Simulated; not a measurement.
A structure of hexagonal La2O3 (0 0 1) on silicon (1 1 1) (film strained to the substrate, faces as cut) off equilibrium:

```yaml
crystal:
  lattice:
    - [3.86787, 0.00000, 0.03999]
    - [1.93394, 3.34968, 0.02855]
    - [3.02909, 1.46704, 29.04036]
  atoms:
    - { symbol: Si, position: [0.44128, 0.22578, 0.04806] }
    - { symbol: Si, position: [0.45446, 0.20096, 0.12812] }
    - { symbol: Si, position: [0.77305, 0.52259, 0.15389] }
    - { symbol: Si, position: [0.71778, 0.49156, 0.23567] }
    - { symbol: Si, position: [0.03342, 0.81357, 0.26267] }
    - { symbol: Si, position: [0.97703, 0.78177, 0.34418] }
    - { symbol: Si, position: [0.29279, 0.10425, 0.37137] }
    - { symbol: Si, position: [0.23556, 0.09573, 0.45427] }
    - { symbol: Si, position: [0.58913, 0.41025, 0.49064] }
    - { symbol: Si, position: [0.37574, 0.98657, 0.53677] }
    - { symbol: La, position: [0.73155, 0.36653, 0.62386] }
    - { symbol: La, position: [0.99381, 0.65254, 0.73766] }
    - { symbol: O, position: [0.30548, 0.95059, 0.79300] }
    - { symbol: O, position: [0.67710, 0.32814, 0.71473] }
    - { symbol: O, position: [0.05006, 0.68996, 0.64788] }
    - { symbol: La, position: [0.60275, 0.25074, 0.84831] }
    - { symbol: La, position: [0.86344, 0.53253, 0.96213] }
    - { symbol: O, position: [0.54932, 0.20504, 0.93680] }
    - { symbol: O, position: [0.92210, 0.57357, 0.87162] }
```

Method: PBE (plane waves to 420 eV, PAW). Scalar-relativistic, without spin–orbit coupling; the runs are not spin-polarised. Its k-point mesh 7×7×1, Fermi–Dirac width 0.05 eV.

Q: What forces act on the atoms (eV/Å, in the order given), and what is the pressure?

A: 
```
atom      Fx      Fy      Fz
----  ------  ------  ------
Si1    0.165   0.005  -0.099
Si2   -0.067  -0.025  -0.344
Si3   -0.080   0.023   0.312
Si4   -0.053   0.017   0.036
Si5    0.020  -0.015   0.000
Si6   -0.001   0.052   0.191
Si7    0.115  -0.068   0.070
Si8   -0.228   0.095  -0.314
Si9   -0.022  -0.121  -0.116
Si10   0.415   0.197   0.681
La11  -0.114  -0.013  -0.097
La12   0.011  -0.056   0.321
O13   -0.035   0.000  -0.063
O14   -0.014  -0.015  -0.430
O15   -0.141  -0.142   0.010
La16   0.011   0.011  -0.179
La17   0.037   0.003   0.031
O18   -0.009   0.050  -0.263
O19   -0.009   0.002   0.253
```

Pressure: 0.21 GPa.
